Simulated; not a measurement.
Input:

```
CELL_PARAMETERS angstrom
      3.98789     0.00000     0.00000
      1.99394     3.45361     0.00000
      1.99394    -1.15120     3.27518
ATOMIC_POSITIONS crystal
  Be 0.99955 0.00022 0.00067
  Te 0.50045 0.24978 0.74933
```

No spin polarisation.

The values are results of PBE, PAW, 420 eV (without spin-orbit coupling), not measurements. k-mesh 10×10×10 (Γ-centred); smearing 0.05 eV (Fermi–Dirac).

### Question
Predict the in-plane stress and band gap.

### Answer
Mean in-plane stress (compression positive): +0.6 GPa
Band gap: 2.00 eV

Spin-orbit coupling, missing from the scalar runs, can matter with Te. The cells carry an imposed strain or load. No phonon test of stability was made. The cell was made from BeTe in the zinc blende structure (space group F-43m, No. 216) by this change: biaxial strain −0.42 %, plane normal [111], relaxed out of plane.
